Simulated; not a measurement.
Starting geometry of a relaxation of a model of amorphous Zr6Si16O44, as a machine-learned potential (CHGNet) left it. It is a model cell: composition and starting density were chosen by hand, and all elements were melted together.

```xyz
66
Lattice="9.7297 0.0000 0.0000 0.0000 9.7297 0.0000 0.0000 0.0000 9.7297" Properties=species:S:1:pos:R:3 pbc="T T T"
Zr     0.9388     2.8350     8.5425
Zr     7.9883     1.7472     2.1894
Zr     0.4487     2.9723     4.5641
Zr     8.2631     5.1668     1.6205
Zr     5.5550     8.3318     2.6204
Zr     2.8065     0.5450     6.5856
Si     9.5490     7.2744     8.7983
Si     6.6682     3.7487     9.2251
Si     0.7952     9.1021     1.3948
Si     4.5383     5.6883     0.5402
Si     1.7256     7.1505     6.2126
Si     3.0028     0.2504     9.4156
Si     0.3294     7.2887     3.7141
Si     7.5099     4.2737     6.2475
Si     8.2591     9.5961     4.5907
Si     2.4475     3.6876     1.8473
Si     4.9644     3.4563     5.2135
Si     4.5245     1.6956     2.8749
Si     3.3238     5.0444     7.3851
Si     6.0787     5.9534     4.2545
Si     5.4434     1.1309     8.4806
Si     8.2535     0.1918     7.7117
O      3.3972     4.9698     1.4563
O      6.0270     2.0835     2.3880
O      5.2886     7.3796     4.3349
O      5.4752     2.7152     8.9024
O      0.6881     7.9442     0.2710
O      7.8147     0.1673     6.1212
O      1.7820     3.7974     3.3289
O      1.1053     8.4441     2.8554
O      0.7330     6.9013     7.4933
O      7.0698     5.6891     5.5343
O      8.7871     6.0289     9.5444
O      7.8947     3.2019     0.4556
O      9.4086     1.3077     8.0030
O      2.1640     0.1816     1.0443
O      9.0559     3.9139     5.9415
O      8.5352     8.4043     8.2050
O      4.1687     3.9160     6.5492
O      1.1179     6.4425     4.8555
O      1.5646     2.0162     5.9410
O      4.8161     7.1765     1.1209
O      1.8989     4.3400     7.7347
O      1.2701     3.4300     0.7193
O      5.0205     4.7088     4.1571
O      6.0546     4.9266     0.5066
O      2.0169     8.6779     5.7180
O      7.1437     9.5873     3.3654
O      2.5533     1.6446     8.5732
O      4.7698     0.8655     7.0309
O      4.2843     2.1819     4.4562
O      3.4676     2.4121     1.8860
O      7.2502     4.3800     7.8493
O      6.5199     3.1053     5.6281
O      2.7061     8.9531     8.2146
O      8.7070     3.4867     2.9134
O      6.8704     6.1203     2.8226
O      8.9178     8.1186     4.5564
O      9.1282     1.1881     4.0679
O      9.5633     6.1998     2.6324
O      9.2602     0.4019     1.3476
O      4.3186     0.0803     2.8998
O      4.0939     5.5700     8.7159
O      3.1297     6.3652     6.4716
O      4.6137     0.3720     9.6910
O      6.9608     0.6209     8.5938
```

Calculation: PBE, scalar-relativistic without spin-orbit coupling (plane waves to 420 eV, PAW). Sampling: the zone centre alone; Fermi-Dirac width 0.02 eV; no spin polarisation. The cell may change its volume, not its shape.

Cut-offs for bonds: Zr-Zr 3.41 Å, Zr-Si 2.93 Å, Zr-O 2.64 Å, Si-Si 2.60 Å, Si-O 1.90 Å, O-O 1.58 Å. Two cations that share two anions don't count as bonded, nor two that share one unless they lie closer than Zr-Zr 3.32 Å, Zr-Si 2.85 Å, Si-Si 2.38 Å.

Problem. What does the relaxation do?

Solution. The energy falls by 3 meV/atom in 8 steps, and the largest force component goes from 0.90 to 0.024 eV/Å. Self-consistency was reached. The volume changes by +0.5 %, to 925.9 Å³ (the energy change holds a step of up to some meV/atom where a fresh plane-wave basis is taken at the new cell). Stress components of up to 1.1 GPa stay. Mean coordination at one set of cut-offs (metal atoms count anions alone where O, N, F or Cl are present): Zr 5.17 to 5.17, Si 4.00 to 4.00, O 2.16 to 2.16.

Problem. How do the atoms move (Å, apart from the cell's own change and a common shift)?

Solution. 
```
atom     dx     dy     dz
----  -----  -----  -----
O41   -0.02  -0.06  -0.15
Zr1   -0.09   0.04   0.09
O49   -0.08   0.08  -0.02
O63    0.03  -0.11   0.02
O34    0.08   0.00  -0.06
O55   -0.06   0.09  -0.01
Si12  -0.05   0.09  -0.02
O65   -0.05   0.08  -0.04
Zr5   -0.02  -0.06   0.07
O59   -0.07   0.03  -0.05
O54    0.00   0.01   0.09
O53    0.05   0.06   0.03
O48   -0.01  -0.06  -0.05
O50   -0.06   0.05  -0.03
O24    0.03  -0.02  -0.07
O57    0.01   0.08   0.02
O64   -0.02  -0.04   0.07
Si19  -0.04  -0.06   0.04
O26    0.05   0.02  -0.05
O51    0.07  -0.01  -0.02
O43   -0.05  -0.03   0.04
O45    0.06  -0.03   0.01
O39   -0.06  -0.03  -0.02
O66   -0.03  -0.03  -0.05
O46    0.03  -0.04   0.04
O25   -0.03  -0.03   0.05
O36   -0.03   0.05  -0.02
Si21  -0.02   0.02  -0.05
O56   -0.04   0.03  -0.02
O44    0.01  -0.02   0.05
O33    0.02   0.00   0.04
O32    0.05   0.01   0.00
Si18   0.04  -0.01  -0.01
O58    0.03   0.02  -0.03
O37    0.02  -0.02   0.04
Si15  -0.01  -0.01  -0.04
Zr2    0.01   0.01  -0.04
Zr3   -0.04  -0.01   0.00
Si10   0.02  -0.03   0.02
Si16   0.01   0.00   0.04
O30    0.03   0.00  -0.02
O28    0.03  -0.02  -0.03
Zr6   -0.04   0.01  -0.01
Zr4    0.00   0.02   0.03
Si13   0.03   0.02  -0.01
O62    0.03  -0.01  -0.02
O47    0.03  -0.02   0.02
Si14   0.02   0.02   0.03
Si8    0.04   0.01  -0.01
O42    0.03  -0.02   0.01
O29   -0.03  -0.01   0.02
Si17   0.02  -0.01   0.03
O27    0.03   0.00  -0.02
O61   -0.02  -0.03   0.00
Si20   0.03   0.00   0.02
O23    0.01   0.00   0.03
O52    0.01   0.00   0.03
O40    0.03   0.01  -0.01
O31   -0.02  -0.02  -0.01
O35   -0.02   0.01   0.00
Si9    0.00   0.00  -0.02
Si22   0.00  -0.01  -0.02
O38    0.00   0.01   0.02
Si11   0.01  -0.01   0.01
O60    0.00   0.01   0.00
Si7    0.00   0.00   0.01
```
